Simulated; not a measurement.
Migration barriers of interstitials in oxides: PBE bands (plane waves to 420 eV, PAW, climbing-image NEB) beside the CHGNet universal potential on its own band (it has no charge state). Forward barriers of single hops from the lowest site run, static nuclei, no finite-size correction. The rows are a random draw from the bands that converged and passed our checks of state and shape. Saddle orders were checked for a part of the study's bands only and are not shown. Charge states are imposed.

```json
[
 {"Defect": "interstitial Mg in beta Ga2O3, charge +2", "Route": "Mg moves farthest", "Hop (Å), direction in the unit cell": "1.77 along (0.01, -0.50, -0.14)", "End over start, densest mesh run (eV)": "0.00", "Cell and PBE mesh": "120 sites, Γ", "CHGNet k-points": "none", "PBE (eV)": "0.37"},
 {"Defect": "interstitial Cu in wurtzite ZnO, charge +1", "Route": "Cu moves farthest", "Hop (Å), direction in the unit cell": "1.74 along (-0.01, 0.49, 0.11)", "End over start, densest mesh run (eV)": "0.32", "Cell and PBE mesh": "72 sites, one k-point at (0.125, 0.250, 0.250)", "CHGNet k-points": "none", "PBE (eV)": "0.51"},
 {"Defect": "interstitial Cu in alpha cristobalite, charge +1", "Route": "Cu moves farthest", "Hop (Å), direction in the unit cell": "2.56 along (0.03, -0.50, 0.03)", "End over start, densest mesh run (eV)": "0.00", "Cell and PBE mesh": "96 sites, Γ", "CHGNet k-points": "none", "PBE (eV)": "0.20"},
 {"Defect": "interstitial Li in alpha cristobalite, charge +1", "Route": "Li moves farthest", "Hop (Å), direction in the unit cell": "3.11 along (-0.47, -0.16, -0.26)", "End over start, densest mesh run (eV)": "0.00", "Cell and PBE mesh": "96 sites, Γ", "CHGNet k-points": "none", "PBE (eV)": "0.21"},
 {"Defect": "interstitial F in theta Al2O3, charge -1", "Route": "F moves farthest", "Hop (Å), direction in the unit cell": "2.22 along (-0.11, -0.50, -0.24)", "End over start, densest mesh run (eV)": "0.00", "Cell and PBE mesh": "120 sites, Γ", "CHGNet k-points": "none", "PBE (eV)": "0.62"},
 {"Defect": "interstitial Mg in rutile TiO2, charge +2", "Route": "Mg moves farthest", "Hop (Å), direction in the unit cell": "1.46 along (0.00, 0.00, -0.49)", "End over start, densest mesh run (eV)": "0.00", "Cell and PBE mesh": "72 sites, one k-point at (0.250, 0.250, 0.250)", "CHGNet k-points": "none", "PBE (eV)": "0.25"},
 {"Defect": "interstitial Zn in wurtzite ZnO, charge +2", "Route": "Zn moves farthest", "Hop (Å), direction in the unit cell": "2.23 along (-0.63, -0.36, -0.25)", "End over start, densest mesh run (eV)": "0.00", "Cell and PBE mesh": "72 sites, one k-point at (0.125, 0.250, 0.250)", "CHGNet k-points": "none", "PBE (eV)": "0.67"},
 {"Defect": "interstitial O in rutile SnO2, charge -2", "Route": "O moves farthest", "Hop (Å), direction in the unit cell": "0.83 along (0.04, -0.09, -0.21)", "End over start, densest mesh run (eV)": "0.05", "Cell and PBE mesh": "72 sites, one k-point at (0.250, 0.250, 0.250)", "CHGNet k-points": "none", "PBE (eV)": "0.08"}
]
```

Q: What does CHGNet give for each row, and how does it differ from PBE over these rows?

A: In the order of the rows: 0.36, 0.36, 0.19, 0.19, 0.44, 0.25, 0.54, 0.06 eV. Against PBE it lies higher in 0 of 8 rows and lower in 3 (differences over 0.07 eV). The mean difference is -0.07 eV (median -0.02) and the mean size 0.07 eV; the largest, -0.18 eV, is in row 5.
